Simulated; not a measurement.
Input:

```
CELL_PARAMETERS angstrom
     -0.01529     2.72416     2.72416
      2.72416    -0.01529     2.72416
      2.72416     2.72416    -0.01529
ATOMIC_POSITIONS crystal
  Al 0.00044 0.00044 0.00044
  P  0.74956 0.74956 0.74956
```

Method: PBEsol with spin-orbit coupling, rigid bands (plane waves, PAW). Condition of this run: uniaxial stress along [111] of 1 GPa (compression positive) (the target of the relaxation). Geometry: cell and atoms relaxed with PBEsol, then loaded as said.

Q: What conductivity effective mass do dilute electrons have at 300 K, from the conductivity averaged over directions?

A: 0.33 mₑ.

Q: What conductivity effective mass do dilute holes have at 300 K, from the same average?

A: 0.59 mₑ. This average hides a strong anisotropy: under this stress holes are lighter along [111] than across it.

Q: And the band gap?

A: 1.39 eV at this level; semilocal functionals usually fall short of the measured gap.

Rigid bands, one relaxation time for all states, no polarons.
